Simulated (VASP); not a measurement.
LiF: stress against strain

LiF (rock salt, Fm-3m, 8.338 Å³/atom and stress up to 0.15 GPa in the relaxed cell, cube axes along x, y and z) under an equal strain ε along x and y, with z held. PBE in VASP (plane waves, PAW), 600 eV, 14×14×14 Γ-centred mesh, Gaussian smearing 0.05 eV; ions are relaxed, or left where forces stay under 0.02 eV/Å, within the symmetry of each cell. Stress is positive for a compressed cell.

Here s stands for strain and y for stress xx.

```csv
strain (%),stress xx (GPa)
-1.50,2.55
-1.00,1.60
-0.50,0.69
0.00,-0.15
0.50,-0.93
1.00,-1.66
1.50,-2.34
3.00,?
```

Using a straight line, estimate the missing y at s = 3.00 from the other rows, showing the fit.

Means: s 0, y -0.034. About the means, the sum of products is -11.405 and the sum of squares of s is 7.0000; the slope is their ratio. Least squares gives y = -0.034 - 1.6293·s. Residuals (row less fit): 0.140, 0.005, -0.091, -0.116, -0.081, 0.003, 0.138; standard error 0.116 (degrees of freedom: 5). The slope gives the elastic constants C11 + C12 = 163 ± 4 GPa (± standard error of the fit, which holds the terms cut off). At the withheld row, y = -0.034 - 1.6293 × 3.0 = -4.922 GPa. The calculation gives -4.10 GPa, 0.822 GPa above the prediction (12.4 % of the range of y in the table). The row lies outside the fitted rows, so this is an extrapolation. From the scatter of the fitted rows alone, a prediction at this place has a standard error of 0.180 GPa, so the miss is 4.6 times that.

A polynomial of degree 2 through the 12 other runs of the series gives -4.04 there, so most of the miss is curvature that the fit leaves out. Rows are the converged runs of the series near zero and its far end, less any whose ions stayed unrelaxed beside relaxed ones; series whose fitted rows scatter by over a few per cent of the range, as at a crossing or softening among them, aren't shown in this form. Most that stay on the fit to the last digits aren't either.
